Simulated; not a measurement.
Base system: BaHCl (space group P4/nmm, No. 129; a = 4.4002 Å, c = 7.2372 Å).

Levels (PAW): r2SCAN (500 eV, no SOC); HSE06 (420 eV, without spin-orbit coupling).

Its gap is 3.79 eV with r2SCAN and 4.52 eV with HSE06.

It is then changed as follows: cell and atoms relaxed at a pressure of 15 GPa.

With r2SCAN the gap becomes 2.72 eV.

Q: If the HSE06 correction stayed the same, what would the HSE06 gap be, and what does the HSE06 run give?

A: A rigid correction of +0.73 eV gives 3.45 eV. The HSE06 run gives 3.41 eV, so the correction itself changes by -0.04 eV.

Single points use the geometry relaxed with r2SCAN. The hybrid gap comes from the SCF mesh plus the semilocal run's edge points and a few special points and is an upper bound. Load acts through the strain it causes; cell and atoms are relaxed under it. Whether these cells are dynamically stable was not tested. No other phases were tried under pressure.
